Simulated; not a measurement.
A periodic model of amorphous germanium (Ge₄₈): The frame is taken from the quench, at a set temperature of 300 K (mean kinetic temperature of the stretch 281 K), run with the CHGNet potential and a short-range wall. The volume is set by the preparation, not predicted. It is a model cell: composition and starting density were chosen by hand, and all elements were melted together. Levels lie close to the Fermi energy in this frame, and no moments were tried. The stretch lasted under a few ps.

```
Ge
1.0
   10.59099     0.00000     0.00000
    0.00000    10.59099     0.00000
    0.00000     0.00000    10.59099
Ge
48
Direct
  0.37268   0.71483   0.16106
  0.10626   0.59872   0.14750
  0.67485   0.70405   0.61618
  0.67452   0.17632   0.97355
  0.21318   0.02355   0.80180
  0.55673   0.83825   0.23888
  0.82753   0.55288   0.42273
  0.04084   0.41540   0.41638
  0.11087   0.55653   0.86916
  0.23828   0.22711   0.46791
  0.99777   0.89922   0.80575
  0.17580   0.77551   0.53385
  0.46536   0.55599   0.31835
  0.24414   0.25394   0.22144
  0.01587   0.75095   0.98079
  0.40237   0.89910   0.70882
  0.81964   0.97025   0.59837
  0.99051   0.16270   0.49006
  0.52209   0.01670   0.07649
  0.04742   0.18489   0.77353
  0.68897   0.55435   0.04490
  0.47432   0.31770   0.23164
  0.32565   0.49048   0.02645
  0.62403   0.02177   0.77529
  0.70711   0.71965   0.86594
  0.71193   0.50416   0.79983
  0.66745   0.98323   0.41369
  0.52773   0.18082   0.42139
  0.10736   0.95204   0.12223
  0.77869   0.68328   0.23025
  0.88617   0.06646   0.94425
  0.30895   0.66239   0.71781
  0.22808   0.60900   0.36135
  0.49295   0.82119   0.92891
  0.61539   0.46720   0.49904
  0.07312   0.94032   0.39360
  0.51858   0.37096   0.91303
  0.04523   0.36698   0.14370
  0.47477   0.48629   0.69273
  0.85826   0.94582   0.24311
  0.87390   0.18483   0.15117
  0.17620   0.32360   0.91928
  0.28535   0.09381   0.04332
  0.20426   0.44620   0.58421
  0.44325   0.22175   0.65646
  0.71948   0.24731   0.54770
  0.71082   0.33067   0.26000
  0.93433   0.73965   0.57309
```

Calculation: PBE, scalar-relativistic without spin-orbit coupling (plane waves to 420 eV, PAW). Sampling: one k-point at (1/4, 1/4, 1/4); Fermi-Dirac width 0.05 eV; no spin polarisation. One k-point is coarse where levels lie close to the Fermi energy, as here: forces can move by some tenths of an eV/Å on a denser mesh.

What static pressure (without the ions' kinetic part) does the frame have on this sampling and cutoff?

-1.37 GPa

Give the DFT forces beside those of the CHGNet potential, and the mean absolute difference of the components.


```
atom     Fx     Fy     Fz  Fx CHGNet  Fy CHGNet  Fz CHGNet
----  -----  -----  -----  ---------  ---------  ---------
Ge1   -0.50   0.05  -0.70      -0.32      -0.12      -0.30
Ge2    0.19   0.20  -0.10       0.15       0.04       0.15
Ge3    0.16   0.06   0.18       0.15      -0.06       0.01
Ge4   -0.61   0.22   0.27      -0.26      -0.09      -0.17
Ge5    0.66  -0.28   0.34       0.26      -0.16       0.26
Ge6    1.25   0.49   0.34       0.58       0.00       0.14
Ge7    0.43   0.02   0.00       0.39       0.22       0.13
Ge8   -0.71  -0.19  -0.47      -0.30      -0.02      -0.10
Ge9    0.61  -0.02  -0.56       0.43       0.12      -0.23
Ge10   0.30  -0.20   0.14      -0.07      -0.05       0.12
Ge11  -0.16   0.19  -0.95       0.07       0.22      -0.55
Ge12   0.04  -0.22   0.01       0.07      -0.12      -0.01
Ge13   0.15  -0.86  -0.04      -0.03      -0.22       0.06
Ge14  -0.02  -0.11   0.27      -0.02      -0.03       0.10
Ge15  -0.36  -0.34   1.09      -0.03      -0.02       0.36
Ge16  -0.07  -0.01   0.02       0.10      -0.04       0.10
Ge17  -0.09  -0.06   0.39      -0.05      -0.02       0.16
Ge18  -0.03   0.07   0.58       0.09      -0.01       0.12
Ge19  -0.10  -0.04  -0.09      -0.16      -0.09      -0.17
Ge20  -0.60   0.13  -0.64      -0.48      -0.01      -0.09
Ge21  -0.59  -0.24   0.21       0.01      -0.24       0.19
Ge22  -0.46   0.51  -0.23      -0.17       0.29      -0.10
Ge23  -0.13   0.24  -0.22       0.06       0.18      -0.04
Ge24   0.10   0.14  -0.37      -0.06       0.06      -0.02
Ge25   0.30   2.04   0.41      -0.11       0.84       0.20
Ge26   0.27  -1.65  -0.67      -0.02      -0.67      -0.26
Ge27  -0.19  -0.35  -0.66       0.17      -0.07      -0.17
Ge28  -0.44  -0.44  -0.20      -0.06      -0.17       0.09
Ge29  -0.23  -0.54   0.14      -0.02      -0.11       0.08
Ge30  -0.07   0.89  -0.52      -0.30       0.35      -0.09
Ge31   0.66  -0.18  -0.54       0.22       0.12      -0.27
Ge32  -0.33  -0.08   0.54      -0.26      -0.03       0.30
Ge33  -0.15   0.07   0.58      -0.03      -0.17       0.13
Ge34  -0.07  -0.09   0.04       0.04       0.09      -0.06
Ge35  -0.08   0.21  -0.02       0.03       0.23      -0.03
Ge36  -0.30   0.53  -0.50      -0.30       0.26      -0.30
Ge37   0.41   0.19   0.25       0.08       0.13      -0.01
Ge38  -0.12  -0.64  -0.25       0.01      -0.19      -0.16
Ge39  -0.17  -0.14   0.23      -0.10      -0.16       0.07
Ge40  -0.15  -0.01   0.15      -0.04       0.05       0.18
Ge41   0.23   0.18   0.62       0.01      -0.01       0.26
Ge42  -0.09   0.05   0.21      -0.11      -0.06       0.24
Ge43   0.29  -0.27  -0.46      -0.02      -0.16      -0.21
Ge44   0.28   0.01   0.51       0.18       0.03      -0.04
Ge45  -0.35  -0.20   0.18       0.07       0.07      -0.03
Ge46   0.49   0.13   0.25       0.15      -0.17      -0.01
Ge47   0.59   0.31   0.02       0.22       0.00       0.08
Ge48  -0.25   0.25   0.20      -0.22      -0.02      -0.08
```
(forces in eV/Å)
Mean absolute difference 0.228 eV/Å against an r.m.s. DFT component of 0.43 eV/Å.
